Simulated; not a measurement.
Consider this model of amorphous Mo$_{20}$Si$_{10}$N$_{20}$.

```
Mo2N2Si
1.0
    8.51020    -0.01456     0.05850
   -0.01456     8.47811     0.08031
    0.05850     0.08031     8.46183
Mo Si N
20 10 20
Direct
  0.04268   0.71757   0.79535
  0.52403   0.75554   0.42359
  0.19855   0.64416   0.16904
  0.78745   0.25764   0.86851
  0.90729   0.01415   0.66502
  0.37044   0.83489   0.79222
  0.71752   0.99773   0.25835
  0.75298   0.61312   0.29036
  0.43239   0.45225   0.38011
  0.20083   0.28557   0.20594
  0.45582   0.18916   0.79707
  0.94972   0.84395   0.10711
  0.78267   0.57246   0.64065
  0.11300   0.14732   0.89662
  0.61199   0.00759   0.56128
  0.53601   0.64268   0.09215
  0.53228   0.29816   0.09067
  0.67485   0.82468   0.84008
  0.29507   0.48889   0.90359
  0.01358   0.01762   0.37046
  0.11692   0.34400   0.60972
  0.42994   0.58421   0.64696
  0.70381   0.33588   0.48050
  0.36180   0.96228   0.14393
  0.02203   0.43590   0.02527
  0.09666   0.68572   0.46895
  0.93988   0.17088   0.12979
  0.59372   0.46587   0.84446
  0.35669   0.13177   0.46019
  0.81191   0.60350   0.97366
  0.03425   0.53317   0.59734
  0.23265   0.71471   0.94304
  0.28826   0.65769   0.39826
  0.17397   0.89529   0.19585
  0.97431   0.23699   0.71706
  0.79907   0.14115   0.44941
  0.33746   0.15210   0.05273
  0.45505   0.98997   0.33136
  0.73537   0.20410   0.11280
  0.04118   0.93387   0.87828
  0.37030   0.01281   0.63944
  0.16636   0.21858   0.44920
  0.69365   0.06032   0.79198
  0.05719   0.85766   0.56847
  0.70286   0.78316   0.59643
  0.51003   0.25221   0.53880
  0.48903   0.86984   0.00732
  0.25554   0.30331   0.75592
  0.98441   0.67930   0.29796
  0.36876   0.47414   0.14024
```

All values below come from PBE, scalar-relativistic without spin-orbit coupling (plane waves to 420 eV, PAW). Neutral PBE cell, which sets pressure and energy: sampling: a 2×2×2 Γ-centred mesh (the geometry was relaxed on one k-point); Fermi-Dirac width 0.1 eV; no spin polarisation. The usual formal charges leave 100 electrons over, so the level spacing at the Fermi energy parts defect or band states and needn't be the band gap.

It comes from a melt-quench run on a machine-learned potential (CHGNet), relaxed afterwards by DFT. N atoms were pushed apart under 1.9 Å during the dynamics, to hinder bonds among them. The hot cell started wider than the set density and was brought back towards it in steps. It is the lowest in DFT energy of 2 quenches. It is a model cell: composition and starting density were chosen by hand, and all elements were melted together. No dispersion term was used. Its density started from a set value of 7.73 and ended at 6.75 g/cm³. The simulated quench (nominally 380 K/ps over its main leg) is rapid and tends to freeze in more defects than a deposited or slowly cooled glass has. Values belong to this one cell and scatter from quench to quench. Volume and shape were free in the relaxation.

Q: Give the pressure, the energy against reference phases and the spacing of the highest filled and lowest empty levels.

A: 
```yaml
Pressure on a 2×2×2 Γ-centred mesh: 0.09 GPa
Largest force and stress component on that mesh (the relaxation ran on one k-point at (1/4, 1/4, 1/4)): 0.33 eV/Å and 0.3 GPa
Energy relative to beta Si3N4 + Mo2N (I4_1/amd) + bcc Mo (lowest mix at this level among the phases computed, not always the ambient ones): 0.475 eV/atom
Level spacing at the Fermi energy on a 2×2×2 Γ-centred mesh (PBE): within the smearing (under twice its width)
```

Cut-offs for bonds: Mo-Mo 3.04 Å, Mo-Si 2.74 Å, Mo-N 2.52 Å, Si-Si 2.60 Å, Si-N 2.06 Å, N-N 1.70 Å. Two cations that share two anions don't count as bonded, nor two that share one unless they lie closer than Mo-Mo 2.95 Å, Mo-Si 2.66 Å, Si-Si 2.38 Å.
